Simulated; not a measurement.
Related cells compared by their work function (top / bottom face where they differ).

Cell A: a slab of W (bcc, Im-3m) cut along (110), 30 atoms, oblique cell of 5.51 × 8.27 Å (43.0 Å²), symmetry Cmmm within 0.02 Å, 8.9 Å thick under 16 Å of vacuum, in-plane vectors held at the crystal's; planes from bottom to top: W6 × 5; all atoms within 0.5 Å of the crystal's sites, so no reconstruction; spin state with PBE: run without spin, k-point mesh 7×5×1.
```
W
1.0
    5.51434     0.00000     0.00000
    2.75717     7.79845     0.00000
    0.00000     0.00000    25.00487
W
30
Direct
  0.83333   0.66667   0.32284
  0.25000   0.50000   0.40964
  0.83333   0.66667   0.50000
  0.25000   0.50000   0.59036
  0.83333   0.66667   0.67716
  0.33333   0.66667   0.32284
  0.75000   0.50000   0.40964
  0.33333   0.66667   0.50000
  0.75000   0.50000   0.59036
  0.33333   0.66667   0.67716
  0.66667   0.33333   0.32284
  0.08333   0.16667   0.40964
  0.66667   0.33333   0.50000
  0.08333   0.16667   0.59036
  0.66667   0.33333   0.67716
  0.16667   0.33333   0.32284
  0.58333   0.16667   0.40964
  0.16667   0.33333   0.50000
  0.58333   0.16667   0.59036
  0.16667   0.33333   0.67716
  0.50000   0.00000   0.32284
  0.91667   0.83333   0.40964
  0.50000   0.00000   0.50000
  0.91667   0.83333   0.59036
  0.50000   0.00000   0.67716
  0.00000   0.00000   0.32284
  0.41667   0.83333   0.40964
  0.00000   0.00000   0.50000
  0.41667   0.83333   0.59036
  0.00000   0.00000   0.67716
```

Cell B: a stack of composition Sn5W30 built on W (bcc, Im-3m) (110), with 30 atoms on that crystal's sites, 35 atoms, oblique cell of 5.51 × 8.27 Å (43.0 Å²), symmetry P2 within 0.02 Å, 11.8 Å thick under 16 Å of vacuum, in-plane vectors held at the crystal's, which may strain the added film; planes from bottom to top: W6 × 5 | Sn5; spin state with PBE: run without spin, k-point mesh 7×5×1.
```xyz
35
Lattice="5.5143 0.0000 0.0000 2.7572 7.7984 0.0000 0.0000 0.0000 27.4652" Properties=species:S:1:pos:R:3 pbc="T T T"
W      6.4326     5.1989     8.0472
W      2.7564     3.8995    10.2202
W      6.4340     5.1995    12.4829
W      2.7549     3.8958    14.7289
W      6.4571     5.1949    16.9689
W      3.6752     5.1987     8.0476
W      5.5151     3.8990    10.2202
W      3.6764     5.1981    12.4802
W      5.5166     3.9026    14.7289
W      3.7012     5.2098    16.9471
W      4.5963     2.5997     8.0476
W      0.9189     1.2990    10.2205
W      4.5951     2.6003    12.4802
W      0.9159     1.3032    14.7293
W      4.5703     2.5886    16.9471
W      1.8389     2.5995     8.0472
W      3.6764     1.3001    10.2200
W      1.8375     2.5990    12.4829
W      3.6733     1.2980    14.7216
W      1.8144     2.6035    16.9689
W      2.7572     0.0000     8.0463
W      7.3526     6.4994    10.2205
W      2.7572     0.0000    12.4800
W      7.3556     6.4953    14.7293
W      2.7572     0.0000    16.9460
W      0.0000     0.0000     8.0475
W      4.5951     6.4983    10.2200
W      0.0000     0.0000    12.4807
W      4.5982     6.5004    14.7216
W      0.0000     0.0000    16.9720
Sn     5.3491     6.2406    19.4449
Sn     5.6224     3.1469    19.5232
Sn     2.6491     4.6515    19.5232
Sn     2.9224     1.5579    19.4449
Sn     0.0000     0.0000    19.8618
```

Computed with an electronic-structure code (plane waves, PAW), the program's default PAW set, cutoff 420 eV, 500 eV for r2SCAN. The structures are at rest with PBE, within the held lattices; other levels are single points on them. Neutral cells; Fermi-Dirac smearing of at most 0.10 eV in the solids, energies taken to zero width. The lattices are those relaxed with PBE or held as stated, so at other levels the solids can be strained, which adds to the spread. Larger cells are relaxed from a start prepared with the learned potential CHGNet, on a coarser mesh till forces fall under 0.03 eV/Å, which some starts already meet. Cells are local rest points, mostly with their start's symmetry. Spin-orbit coupling is left out. No correction for cell size. A dispersion term ran beside these levels; it doesn't touch the electrons. Vacuum level less Fermi level; the slabs are metallic.

Question: Give the work function (top / bottom face where they differ) (eV) at the level r2SCAN, cell by cell.

Answer: 
```csv
cell,r2SCAN
A,4.84
B,4.56 / 4.86
```

With r2SCAN the top face's value of A exceeds that of B by 0.28 eV.

Question: Does the picture change with the functional?

Answer: 
```
cell          PBE
----  -----------
A            4.78
B     4.40 / 4.79
```

With PBE the top face's value of A exceeds that of B by 0.38 eV.

The program is a code for electronic structure.
